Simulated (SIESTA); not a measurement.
Input and output of a self-consistent single point for a (001) slab of KCrF3 (cut from a parent of space group no. 123; 10 atoms in the cell) (SIESTA).

Computed with LDA PW92+U, numerical atomic orbitals DZP, PseudoDojo LDA standard norm-conserving potentials (rewritten from UPF to PSML) run with SIESTA.

The change in words: vacuum of 3 angstrom (first run: 14 Å). Reference geometry:
```
CELL_PARAMETERS angstrom
      4.10589     0.00000     0.00000
      0.00000     4.10589     0.00000
      0.00000     0.00000    20.92171
ATOMIC_POSITIONS crystal
  K  0.50000 0.50000 0.33458
  Cr 0.00000 0.00000 0.44486
  F  0.00000 0.00000 0.33458
  F  0.00000 0.50000 0.44486
  F  0.50000 0.00000 0.44486
  K  0.50000 0.50000 0.55514
  Cr 0.00000 0.00000 0.66542
  F  0.00000 0.00000 0.55514
  F  0.00000 0.50000 0.66542
  F  0.50000 0.00000 0.66542
```
Moments meant for the start (each program seeds them in its own way; μB, in the order of the atoms K Cr F F F K Cr F F F): 0.0 3.0 0.0 0.0 0.0 0.0 3.0 0.0 0.0 0.0.

Reference input (self-consistent single point, DFT, LDA PW92+U, numerical atomic orbitals DZP, PseudoDojo LDA standard norm-conserving potentials (rewritten from UPF to PSML)): XC.functional = LDA; XC.authors = PW92; potentials = PseudoDojo LDA standard; PAO.BasisSize = DZP; PAO.EnergyShift = 0.005 Ry; MeshCutoff = 350 Ry; kgrid.MonkhorstPack = 3 3 1; OccupationFunction = FD; ElectronicTemperature = 10 meV; Spin = polarized; DFTU.ProjectorGenerationMethod = 2; DFTU.CutoffNorm = 0.9. This run's input differs from it in these lines:

```diff
@@ -15,3 +15,3 @@
      0.000000000    4.105891000    0.000000000
-     0.000000000    0.000000000   20.921709000
+     0.000000000    0.000000000    9.921696000
 %endblock LatticeVectors
@@ -19,12 +19,12 @@
 %block AtomicCoordinatesAndAtomicSpecies
-     2.052945500    2.052945500    7.000006319  1
-     0.000000000    0.000000000    9.307189622  2
-     0.000000000    0.000000000    7.000006319  3
-     0.000000000    2.052945500    9.307189622  3
-     2.052945500    0.000000000    9.307189622  3
-     2.052945500    2.052945500   11.614519378  1
-     0.000000000    0.000000000   13.921702681  2
-     0.000000000    0.000000000   11.614519378  3
-     0.000000000    2.052945500   13.921702681  3
-     2.052945500    0.000000000   13.921702681  3
+     2.052945500    2.052945500    1.500001688  1
+     0.000000000    0.000000000    3.807182954  2
+     0.000000000    0.000000000    1.500001688  3
+     0.000000000    2.052945500    3.807182954  3
+     2.052945500    0.000000000    3.807182954  3
+     2.052945500    2.052945500    6.114513046  1
+     0.000000000    0.000000000    8.421694312  2
+     0.000000000    0.000000000    6.114513046  3
+     0.000000000    2.052945500    8.421694312  3
+     2.052945500    0.000000000    8.421694312  3
 %endblock AtomicCoordinatesAndAtomicSpecies
```

Log, with long lists cut:

```
        iscf     Eharris(eV)        E_KS(eV)     FreeEng(eV)     dDmax    Ef(eV) dHmax(eV)
   scf:    1   -10406.780612   -10452.516258   -10452.518761  0.752281 -1.555866 26.256962
     spin moment: {S} , |S| = {        0.0        0.0    6.66667 }     6.66667
   scf:    2   -10490.352121   -10475.458136   -10475.458203  0.435474 -2.688866 15.029841
     spin moment: {S} , |S| = {        0.0        0.0    7.77778 }     7.77778
   scf:    3   -10478.222131   -10479.193288   -10479.195807  0.269034 -3.596960 13.385795
     spin moment: {S} , |S| = {        0.0        0.0    7.77779 }     7.77779
   [... lines left out ...]
     spin moment: {S} , |S| = {        0.0        0.0    8.00000 }     8.00000
   scf:  149   -10484.104642   -10484.062703   -10484.066941  0.016563 -5.137594  0.811957
     spin moment: {S} , |S| = {        0.0        0.0    8.00000 }     8.00000
hubbard_term: recalculating local occupations   93
hubbard_term: maximum change in local occup.    0.059130
hubbard_term: recalculating Hamiltonian
   scf:  150   -10483.962983   -10483.963080   -10483.967113  0.008500 -5.140795  0.801547
     spin moment: {S} , |S| = {        0.0        0.0    8.00000 }     8.00000
SCF_NOT_CONV: SCF did not converge in maximum number of steps (required).
SCF_NOT_CONV: SCF did not converge in maximum number of steps (required).
Geom step, scf iteration, dDmax, dHmax:    0   150      0.008500     0.058913
Geom step, scf iteration, dDmax, dHmax:    0   150      0.008500     0.058913

ABNORMAL_TERMINATION
ABNORMAL_TERMINATION
Stopping Program from Node:    0
Stopping Program from Node:    0
```

The run ended unconverged after 150 iterations. 

The starting cell comes from a database of computed structures (which also holds hypothetical and non-ambient phases and stackings), without a prior relaxation at this level. The slab is cut from that crystal, and its faces are unrelaxed. Its lattice was rescaled by up to half a per cent. The two faces of this cut differ, and no dipole correction was used. Values carry the incompleteness of an atom-centred basis.

Cost on one core of a shared machine: roughly 10 min.
